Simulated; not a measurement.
# Response to strain in PbTe

Base system: PbTe in the rock salt structure (space group Fm-3m, No. 225; a = 6.569 Å). Axes: x, y, z lie along the cube axes.

Strains are applied to the cell and any free atomic positions relax.

Calculations: PBE/PAW, spin-orbit coupling left out.

Q: Only one of these has a direct gap. Which?
A. tensor shear ε_xy = −1.07 %
B. isotropic strain +3.97 %
C. tensor shear ε_yz = +1.66 %

A: B, isotropic strain +3.97 %. Computed: tensor shear ε_yz = +1.66 %: indirect, S → R; isotropic strain +3.97 %: direct at L; tensor shear ε_xy = −1.07 %: indirect, S → R

With Pb and Te present, leaving out spin-orbit coupling can change the band edges. Whether these cells are dynamically stable was not tested. k-point labels follow each cell's own Brillouin zone.
